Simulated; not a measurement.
Consider the energy change on adding F + H to slab B from HF (gas). Reaction: cell B + HF (gas) → cell A. Negative: the products are lower in energy.

Cell A: a slab of SiO2 (rutile, P4₂/mnm) cut along (110), 128 atoms, rectangular cell of 11.89 × 8.05 Å (95.7 Å²), symmetry P1 within 0.02 Å, 10.4 Å thick under 16 Å of vacuum, in-plane vectors held at the crystal's; planes from bottom to top: O6 | Si12O12 | O6 × 2 | Si12O12 | O6 × 2 | Si12O12 | H13O12 | F, its two faces unlike (dipole correction applied); added, foreign or displaced atoms, above the top plane and within the planes: two times H bound to 1 O at 1.00 Å; five times H bound to 1 O at 1.02 Å; H with no bond to the solid, its nearest contact H···O 1.29 Å; H bound to 1 O at 0.99 Å; three times H bound to 1 O at 0.98 Å; H bound to 1 O at 0.97 Å and others; against B it holds F + H more, on a cell with six atoms a plane; spin state with PBE: run without spin, k-point mesh 2×3×1.
```xyz
128
Lattice="11.8919 0.0000 0.0000 0.0000 8.0469 0.0000 0.0000 0.0000 26.7531" Properties=species:S:1:pos:R:3 pbc="T T T"
Si     4.4886     1.3357     8.9763
Si     1.5117    -0.0053     9.3354
O      4.5029    -0.0030    10.3002
O      4.4805    -0.0057     7.9704
O      2.6136     1.3357     9.0707
O      0.4178     1.3357     9.0330
Si     1.5019     1.3356    12.2247
Si     4.4707    -0.0068    12.0618
O      1.5320    -0.0025    13.3338
O      1.4863    -0.0041    11.0315
O      5.6360     1.3346    12.1861
O      3.3117     1.3349    12.1250
Si     4.4379     1.3358    15.0868
Si     1.4456    -0.0022    15.2011
O      4.4841    -0.0092    16.3250
O      4.4101    -0.0182    13.9772
O      2.6252     1.3405    15.2370
O      0.2959     1.3304    15.0179
Si     4.4888     4.0182     8.9773
Si     1.5117     2.6767     9.3355
O      4.5031     2.6742    10.3015
O      4.4806     2.6773     7.9711
O      2.6140     4.0178     9.0725
O      0.4182     4.0180     9.0341
Si     1.5049     4.0173    12.2263
Si     4.4707     2.6776    12.0641
O      1.5321     2.6739    13.3335
O      1.4862     2.6754    11.0318
O      5.6400     4.0158    12.1736
O      3.3087     4.0144    12.1125
Si     4.4243     4.0501    15.1097
Si     1.4465     2.6785    15.2010
O      4.5000     2.6816    16.3234
O      4.4092     2.6866    13.9738
O      2.6043     4.0092    15.2162
O      0.2911     4.0134    15.0168
Si     4.4887     6.7001     8.9763
Si     1.5121     5.3591     9.3368
O      4.5023     5.3592    10.3012
O      4.4809     5.3589     7.9707
O      2.6140     6.7004     9.0721
O      0.4182     6.7002     9.0338
Si     1.5048     6.7013    12.2262
Si     4.4701     5.3594    12.0658
O      1.5354     5.3595    13.3348
O      1.4866     5.3592    11.0329
O      5.6391     6.7035    12.1735
O      3.3083     6.7044    12.1119
Si     4.4192     6.6681    15.1073
Si     1.4486     5.3610    15.2034
O      4.4246     5.3604    16.2404
O      4.4075     5.3609    13.9277
O      2.6018     6.7176    15.2161
O      0.2902     6.6951    15.0189
Si    10.4336     1.3356     8.9637
Si     7.4570    -0.0048     9.3433
O     10.4483    -0.0053    10.2866
O     10.4211    -0.0056     7.9577
O      8.5594     1.3356     9.0757
O      6.3648     1.3356     9.0440
Si     7.4471     1.3325    12.2398
Si    10.4137    -0.0055    12.0447
O      7.4742    -0.0109    13.3577
O      7.4257    -0.0029    11.0423
O     11.5779     1.3350    12.1606
O      9.2475     1.3349    12.1044
Si    10.3881     1.3370    15.0590
Si     7.4150    -0.0039    15.2427
O     10.4642    -0.0030    16.2930
O     10.3296    -0.0069    13.9363
O      8.5873     1.3444    15.2199
O      6.2560     1.3259    15.0874
Si    10.4334     4.0180     8.9640
Si     7.4570     2.6761     9.3442
O     10.4479     2.6767    10.2874
O     10.4211     2.6770     7.9583
O      8.5588     4.0179     9.0771
O      6.3642     4.0177     9.0468
Si     7.4460     4.0153    12.2257
Si    10.4136     2.6766    12.0454
O      7.4727     2.6785    13.3518
O      7.4258     2.6734    11.0426
O     11.5793     4.0184    12.1613
O      9.2472     4.0182    12.1016
Si    10.3964     4.0184    15.0562
Si     7.4096     2.6790    15.2087
O     10.4646     2.6786    16.2871
O     10.3343     2.6763    13.9310
O      8.5906     4.0245    15.2105
O      6.2697     4.0344    15.0956
Si    10.4336     6.7004     8.9636
Si     7.4565     5.3593     9.3437
O     10.4487     5.3592    10.2868
O     10.4207     5.3591     7.9581
O      8.5587     6.7005     9.0766
O      6.3641     6.7007     9.0462
Si     7.4468     6.7063    12.2290
Si    10.4145     5.3597    12.0442
O      7.4775     5.3634    13.3457
O      7.4258     5.3601    11.0416
O     11.5798     6.7010    12.1615
O      9.2485     6.7010    12.0999
Si    10.3977     6.6996    15.0619
Si     7.4236     5.3594    15.1694
O     10.4694     5.3581    16.2889
O     10.3300     5.3613    13.9322
O      8.5884     6.6994    15.2436
O      6.2762     6.6774    15.1391
O      7.1922     2.7382    16.9619
O      1.1454     8.0825    16.9390
O      1.1471     2.7162    16.9383
O      7.2144     8.1311    16.9888
O      1.1562     5.3986    16.9383
O      7.4546     5.2637    17.0611
H      5.3783     2.6995    16.8072
H      5.3235    -0.0293    16.8602
H     11.3770     2.6845    16.7488
H     11.3790     0.0040    16.7520
H      4.8260     5.5318    17.4558
H     11.3806     5.3618    16.7501
H      7.4141     1.8579    17.3471
H      1.3795     7.2129    17.3326
H      1.3745     1.8444    17.3311
H      7.7395     7.4695    17.4666
H      1.3876     4.5281    17.3315
H      7.5272     4.2697    17.2731
H      6.6245     5.5524    17.5810
F      5.3537     5.7479    18.3602
```

Cell B: a slab of SiO2 (rutile, P4₂/mnm) cut along (110), 126 atoms, rectangular cell of 11.89 × 8.05 Å (95.7 Å²), symmetry P1 within 0.02 Å, 9.4 Å thick under 16 Å of vacuum, in-plane vectors held at the crystal's; planes from bottom to top: O6 | Si12O12 | O6 × 2 | Si12O12 | O6 × 2 | Si12O12 | O6 | H12O6, its two faces unlike (dipole correction applied); added, foreign or displaced atoms, above the top plane and within the planes: six times H bound to 1 O at 1.02 Å; six times H bound to 1 O at 0.98 Å; spin state with PBE: run without spin, k-point mesh 2×3×1.
```xyz
126
Lattice="11.8919 0.0000 0.0000 0.0000 8.0469 0.0000 0.0000 0.0000 25.3206" Properties=species:S:1:pos:R:3 pbc="T T T"
Si     4.4943     1.3354     8.9676
Si     1.5166    -0.0058     9.3425
O      4.5113    -0.0059    10.2918
O      4.4829    -0.0058     7.9623
O      2.6196     1.3353     9.0768
O      0.4243     1.3353     9.0383
Si     1.5070     1.3353    12.2336
Si     4.4713    -0.0059    12.0496
O      1.5446    -0.0058    13.3457
O      1.4835    -0.0058    11.0395
O      5.6375     1.3353    12.1764
O      3.3099     1.3352    12.1014
Si     4.4319     1.3357    15.0738
Si     1.4456    -0.0038    15.2165
O      4.5134    -0.0044    16.3021
O      4.3760    -0.0059    13.9480
O      2.6217     1.3397    15.2520
O      0.2946     1.3303    15.0292
Si     4.4943     4.0177     8.9676
Si     1.5166     2.6765     9.3425
O      4.5113     2.6764    10.2918
O      4.4829     2.6765     7.9623
O      2.6196     4.0176     9.0768
O      0.4243     4.0176     9.0383
Si     1.5070     4.0177    12.2336
Si     4.4713     2.6764    12.0496
O      1.5446     2.6766    13.3457
O      1.4835     2.6765    11.0395
O      5.6375     4.0177    12.1764
O      3.3099     4.0175    12.1014
Si     4.4319     4.0180    15.0738
Si     1.4456     2.6786    15.2165
O      4.5134     2.6779    16.3021
O      4.3760     2.6764    13.9480
O      2.6217     4.0220    15.2520
O      0.2946     4.0126    15.0292
Si     4.4943     6.7000     8.9676
Si     1.5166     5.3588     9.3425
O      4.5113     5.3588    10.2918
O      4.4829     5.3588     7.9623
O      2.6196     6.6999     9.0768
O      0.4243     6.6999     9.0383
Si     1.5070     6.7000    12.2336
Si     4.4713     5.3587    12.0496
O      1.5446     5.3589    13.3457
O      1.4835     5.3588    11.0395
O      5.6375     6.7000    12.1764
O      3.3099     6.6999    12.1014
Si     4.4319     6.7003    15.0738
Si     1.4456     5.3609    15.2165
O      4.5134     5.3602    16.3021
O      4.3760     5.3587    13.9480
O      2.6217     6.7043    15.2520
O      0.2946     6.6949    15.0292
Si    10.4403     1.3354     8.9676
Si     7.4625    -0.0058     9.3425
O     10.4573    -0.0059    10.2918
O     10.4288    -0.0058     7.9623
O      8.5656     1.3353     9.0768
O      6.3702     1.3353     9.0383
Si     7.4529     1.3353    12.2336
Si    10.4173    -0.0059    12.0496
O      7.4905    -0.0058    13.3457
O      7.4294    -0.0058    11.0395
O     11.5834     1.3353    12.1764
O      9.2558     1.3352    12.1014
Si    10.3778     1.3357    15.0738
Si     7.3916    -0.0038    15.2165
O     10.4593    -0.0044    16.3021
O     10.3220    -0.0059    13.9480
O      8.5676     1.3397    15.2520
O      6.2405     1.3303    15.0292
Si    10.4403     4.0177     8.9676
Si     7.4625     2.6765     9.3425
O     10.4573     2.6764    10.2918
O     10.4288     2.6765     7.9623
O      8.5656     4.0176     9.0768
O      6.3702     4.0176     9.0383
Si     7.4529     4.0177    12.2336
Si    10.4173     2.6764    12.0496
O      7.4905     2.6766    13.3457
O      7.4294     2.6765    11.0395
O     11.5834     4.0177    12.1764
O      9.2558     4.0175    12.1014
Si    10.3778     4.0180    15.0738
Si     7.3916     2.6786    15.2165
O     10.4593     2.6779    16.3021
O     10.3220     2.6764    13.9480
O      8.5676     4.0220    15.2520
O      6.2405     4.0126    15.0292
Si    10.4403     6.7000     8.9676
Si     7.4625     5.3588     9.3425
O     10.4573     5.3588    10.2918
O     10.4288     5.3588     7.9623
O      8.5656     6.6999     9.0768
O      6.3702     6.6999     9.0383
Si     7.4529     6.7000    12.2336
Si    10.4173     5.3587    12.0496
O      7.4905     5.3589    13.3457
O      7.4294     5.3588    11.0395
O     11.5834     6.7000    12.1764
O      9.2558     6.6999    12.1014
Si    10.3778     6.7003    15.0738
Si     7.3916     5.3609    15.2165
O     10.4593     5.3602    16.3021
O     10.3220     5.3587    13.9480
O      8.5676     6.7043    15.2520
O      6.2405     6.6949    15.0292
O      7.0935     2.7155    16.9533
O      1.1475     8.0802    16.9533
O      1.1475     2.7155    16.9533
O      7.0935     8.0802    16.9533
O      1.1475     5.3978    16.9533
O      7.0935     5.3978    16.9533
H      5.4259     2.6837    16.7607
H      5.4259     0.0014    16.7607
H     11.3719     2.6837    16.7607
H     11.3719     0.0014    16.7607
H      5.4259     5.3660    16.7607
H     11.3719     5.3660    16.7607
H      7.3167     1.8416    17.3438
H      1.3707     7.2062    17.3438
H      1.3707     1.8416    17.3438
H      7.3167     7.2062    17.3438
H      1.3707     4.5239    17.3438
H      7.3167     4.5239    17.3438
```

Reference: an isolated HF molecule (singlet) in a box of 11 × 11 × 13 Å.

All numbers come from an electronic-structure code, plane waves with PAW, the program's default PAW set, cutoff 420 eV, 500 eV for r2SCAN. The structures are at rest with PBE+D3(BJ), within the held lattices; other levels are single points on them. Neutral cells; Fermi-Dirac smearing of at most 0.05 eV in the solids, energies taken to zero width. The lattices are those relaxed with PBE+D3(BJ), so at other levels the solids can be strained, which adds to the spread. Larger cells are relaxed from a start prepared with the learned potential CHGNet, on a coarser mesh till forces fall under 0.03 eV/Å, which some starts already meet. A dispersion term (D3(BJ), or D4 for r2SCAN) was computed beside these levels and is taken off wherever the name lacks it. The PAW files were made for PBE and serve at the other functionals too. Space groups of crystals are read within 0.01 Å. Static lattices, no vibrational contributions. The structures are the rest points that the relaxations reached, not proven lowest. No correction for cell size.

Problem. What value does PBE give?

Solution. -0.57 eV, for cell B + HF (gas) → cell A.

Problem. List the value at the remaining levels and say how far they part.

Solution. 
```
Method      value (eV)  less PBE
----------  ----------  --------
PBE+D3(BJ)       -0.70     -0.13
r2SCAN           -0.69     -0.12
r2SCAN+D4        -0.75     -0.18
```

The levels shown span 0.18 eV, from r2SCAN+D4 (-0.75) to PBE (-0.57).
